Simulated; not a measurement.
rock salt PbSe, (001) cell, strained to KCl (held in plane at the lattice of KCl): strain +2.62 and +2.62 % in plane, -0.64 % along the normal after relaxing.

```
CELL_PARAMETERS angstrom
      4.51134     0.00000     0.00000
      0.00000     4.51134     0.00000
      0.00000     0.00000     6.17757
ATOMIC_POSITIONS crystal
  Pb 0.00000 0.00000 0.00000
  Se 0.50000 0.50000 0.00000
  Pb 0.50000 0.50000 0.50000
  Se 0.00000 0.00000 0.50000
```

Levels used, each named beside its values: PBE (plane waves to 420 eV, PAW); r2SCAN (plane waves to 500 eV, PAW); PBE with spin-orbit coupling (plane waves to 420 eV, PAW); HSE06 (plane waves to 420 eV, PAW). Geometries and values that name no level are of the first. Values not marked SOC have no spin–orbit coupling. Its k-point mesh 7×7×5, Fermi–Dirac width 0.01 eV. HSE06 ran on meshes of its own (5×5×3); its edges and gaps are taken over the mesh and over extra points off it, mostly where PBE has its edges.

All levels ran on one geometry.

```json
[
 {"level": "PBE", "mesh": "7×7×5", "gap (eV)": "0.53", "valence edge over the mean potential (eV)": "2.32", "conduction edge (eV)": "2.85"},
 {"level": "r2SCAN", "mesh": "7×7×5", "gap (eV)": "0.82", "valence edge over the mean potential (eV)": "2.15", "conduction edge (eV)": "2.98"},
 {"level": "HSE06", "mesh": "5×5×3", "gap (eV)": "0.97", "valence edge over the mean potential (eV)": "2.02", "conduction edge (eV)": "2.99"},
 {"level": "PBE+SOC", "mesh": "7×7×5", "gap (eV)": "under 0.05", "valence edge over the mean potential (eV)": "–", "conduction edge (eV)": "–"}
]
```
